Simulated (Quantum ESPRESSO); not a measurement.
A short convergence ladder for Ni (Fm-3m, 1 atom in the cell)

```
Ni
1.0
   -1.75472     0.00000     1.75472
    0.00000     1.75472     1.75472
   -1.75472     1.75472     0.00000
Ni
1
Direct
  0.00000   0.00000   0.00000
```
Moments meant for the start (each program seeds them in its own way; μB, in the order of the atoms Ni): 1.0.

Base method: PBE, PSlibrary ultrasoft (PBE) pseudopotentials (plane waves; Quantum ESPRESSO).

Base settings: ecutwfc = 50 Ry; ecutrho = 300 Ry; occupations = smearing; smearing = gauss; degauss = 0.0073499 Ry; nspin = 2; potentials = {Ni: Ni.pbe-n-rrkjus_psl.1.0.0.UPF}; K_POINTS = automatic 16 16 16 0 0 0; conv_thr = 1e-10 Ry; mixing_beta = 0.4.

The count of work is k-points × plane waves × bands × iterations; it is no time. Core times come from one kind of shared machine, to one figure; runs under 30 s give none.

**The size of a vacancy's supercell**

On Ni (Fm-3m, 2 atoms in the cell), and larger cells.

Steps: 2 x 1 x 1 supercell, one Ni atom taken out, nothing relaxed; 2 x 2 x 1 supercell, one Ni atom taken out, nothing relaxed; and 2 x 2 x 2 likewise, with the mesh thinned in proportion. Atoms are counted before the removal. In the 2-atom cell the periodic images of the vacancy join up, so that every second close-packed plane is missing; in the 4-atom cell whole rows of neighbouring atoms are missing. Only the 8-atom cell keeps the vacancies from being nearest neighbours.

Only quantities that move along the ladder and can be compared are tabulated.

| atoms | unrelaxed vacancy energy (eV) | count of work / last | core time / last (rough) |
|---|---|---|---|
| 2 | 1.240 | 0.39 | 0.3 |
| 4 | 1.446 | 1.7 | 1 |
| 8 | 1.395 | 1.0 | 1 |

Smallest size that holds the unrelaxed vacancy energy within 0.1 eV: not settled: the last two steps still differ by about half the tolerance, and no larger cell was run, so the ladder does not show it.

On the base run: the starting cell has typed, rounded lattice constants, without a prior relaxation at this level. Its lattice was rescaled by up to half a per cent. With one magnetic atom in the cell only a parallel order is possible.
